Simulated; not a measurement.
The parent structure is HfN in the rock salt structure (space group Fm-3m, No. 225; relaxed with 0.1 eV smearing).

```
CELL_PARAMETERS angstrom
      0.00000     2.27408     2.27408
      2.27408     0.00000     2.27408
      2.27408     2.27408     0.00000
ATOMIC_POSITIONS crystal
  Hf 0.00000 0.00000 0.00000
  N  0.50000 0.50000 0.50000
```

Cartesian axes are those of the cell as printed.

Calculations: unnamed code, PBE, PAW, cutoff 420 eV, no spin-orbit coupling.

Strains are applied to the cell and any free atomic positions relax.

One change was made to it. Results:

```json
[
 {"quantity": "energy relative to the base (free energy F)", "base": "0 meV/atom", "after": "+4.4 meV/atom"},
 {"quantity": "pressure (mean of the normal stresses, compression positive)", "base": "0.0 GPa", "after": "-3.7 GPa"}
]
```

Name the change that was made.
A. uniaxial strain ε_zz = +1.50 %
B. uniaxial strain ε_zz = +1.00 %
C. uniaxial strain ε_zz = +3.00 %

A, uniaxial strain ε_zz = +1.50 %. For comparison, the energy relative to the base in the other runs: uniaxial strain ε_zz = +3.00 % gives +17 meV/atom; uniaxial strain ε_zz = +1.00 % gives +2.0 meV/atom.

Stability against distortions was not tested. The final runs are not spin-polarised. An odd electron count without spin: HfN.
